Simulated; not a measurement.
Consider the strain energy of BN, cell A over cell B. The value is E(A) − E(B), in meV per atom.

A: BN (wurtzite, P6₃mc), 4 atoms in the cell, strained: lattice held at the given values, k-point mesh 13×13×7 on the run's own vectors.
```yaml
crystal:
  lattice:
    - [2.65610, 0.00000, 0.00000]
    - [-1.32805, 2.30025, 0.00000]
    - [0.00000, 0.00000, 4.14231]
  atoms:
    - { symbol: B, position: [0.66667, 0.33333, 0.00009] }
    - { symbol: B, position: [0.33333, 0.66667, 0.50009] }
    - { symbol: N, position: [0.66667, 0.33333, 0.62491] }
    - { symbol: N, position: [0.33333, 0.66667, 0.12491] }
```

B: BN (wurtzite, P6₃mc), 4 atoms in the cell, the reference from which A is strained: lattice held at the given values, k-point mesh 13×13×7 on the run's own vectors.
```
CELL_PARAMETERS angstrom
      2.55394     0.00000     0.00000
     -1.27697     2.21178     0.00000
      0.00000     0.00000     4.22685
ATOMIC_POSITIONS crystal
  B  0.66667 0.33333 0.99982
  B  0.33333 0.66667 0.49982
  N  0.66667 0.33333 0.62518
  N  0.33333 0.66667 0.12518
```

All numbers come from an electronic-structure code, plane waves with PAW, its PAW set soft_1, cutoff 420 eV, 500 eV for r2SCAN. The structures are at rest with PBE, within the held lattices; other levels are single points on them. HSE06 runs on coarser k-point meshes, mended by the PBE difference between the two meshes. Neutral cells; Fermi-Dirac smearing of at most 0.05 eV in the solids, energies taken to zero width. The lattices are those relaxed with PBE or held as stated, so at other levels the solids can be strained, which adds to the spread. A dispersion term (D3(BJ), or D4 for r2SCAN) was computed beside these levels and is taken off wherever the name lacks it. No zero-point or thermal terms. No phonons were computed, so the higher form may be unstable once its symmetry is let go.

### Question
What value does PBE give?

### Answer
60 meV/atom for A less B, so BN (wurtzite, P6₃mc) (B) lies lower.

### Question
What do the other levels give, and how wide is the spread?

### Answer
```csv
Level,value (meV/atom),less PBE
r2SCAN,72,12
HSE06,81,21
```

The levels span 21 meV/atom, from PBE (60) to HSE06 (81).
